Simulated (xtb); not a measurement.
xtb 6.7.1, GFN2-xTB: Mg(NMe2)(fmdH) (C[N](C)[Mg]1[NH]C=[NH]->1), 16 atoms. The geometry is a generated start, not checked to be a minimum at this level.

```json
{
 "run_flags": "--grad",
 "method": "GFN2-xTB",
 "--acc": "1 (default)",
 "--etemp (K)": "300 (default)",
 "basis_functions": "43",
 "valence_electrons": "38"
}
```

```xyz
16

Mg    -0.0413    -0.0127     1.1571
N      1.1242    -0.6730    -0.1899
C      2.2801     0.0964    -0.5739
C      0.5024    -1.2600    -1.3470
H      3.0136    -0.5633    -1.0652
H      2.0456     0.9099    -1.2833
H      2.7449     0.5314     0.3122
H      0.2113    -0.5096    -2.1068
H      1.1974    -1.9626    -1.8297
H     -0.3902    -1.8079    -1.0399
C     -2.1782     0.9025     1.3334
N     -2.0147    -0.3872     1.3365
N     -1.1316     1.6699     1.2444
H     -3.1850     1.3394     1.4074
H     -2.8600    -0.9370     1.4060
H     -1.3185     2.6638     1.2387
```

One run each on 1 thread. Values of broydamp tried: 0.02, 0.05, 0.1, 0.2, 0.4 (default), 0.6, 0.8, 1.

Problem. How does the count of SCC iterations change with broydamp, and where is it least?

Solution. Fewest SCC iterations, within one of each other: 0.2 with 16, 0.4 (default) with 16, 0.6 with 17. The count rises to 27 at 0.02. All converge to one solution.

```
broydamp       SCC iterations            end
-------------  --------------  -------------
0.02                       27  same solution
0.05                       22  same solution
0.1                        18  same solution
0.2                        16  same solution
0.4 (default)              16  same solution
0.6                        17  same solution
0.8                        19  same solution
1                          20  same solution
```
